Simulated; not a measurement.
System: ZrGeO3 (model structure, started from the PbTiO3 type, P4mm, No. 99, 5 atoms in the cell). Method: PBEsol (plane waves, PAW).

Settings: plane-wave cutoff 520 eV, 8×8×8 k mesh, Fermi–Dirac smearing 0.01 eV, scalar-relativistic PAW data made under PBE.

Cell (relaxed at this level):

ZrGeO$_{3}$ is modelled in the tetragonal space group P4mm (No. 99), Pearson symbol tP5. Cell: a = b = 3.987 Å, c = 4.343 Å, α = β = γ = 90.00°. Zr on 1b has 1 O at 1.902 Å and 4 O at 2.071 Å and 1 O at 2.440 Å and 4 Ge at 3.275 Å and 4 Ge at 3.887 Å. Ge on 1a is surrounded by 4 O at 2.279 Å and 4 Zr at 3.275 Å and 4 Zr at 3.887 Å. O1 on 2c is surrounded by 2 Zr at 2.071 Å and 2 Ge at 2.279 Å. O2 on 1b is surrounded by 1 Zr at 1.902 Å and 1 Zr at 2.440 Å (linear). (Neighbours: up to the widest gap in distance over summed covalent radii, below 1.35, at either atom; Zr–Zr contacts left out.)

Q: Estimate the band gap, smallest direct gap on the k points sampled and direct gap at Γ that the calculation returns.

A: 
- band gap = 1.39 eV
- smallest direct gap on the k points sampled = 2.22 eV
- direct gap at Γ = 3.58 eV

Note: the relaxation could raise the start's symmetry but not lower it, so the cell can be a saddle point.

Spin–orbit coupling is not included.

Computed values are for the static lattice.

A model structure was made by putting elements into a prototype or built by hand; it is no filed structure, need not be a known phase, and can be a saddle point held by its symmetry.
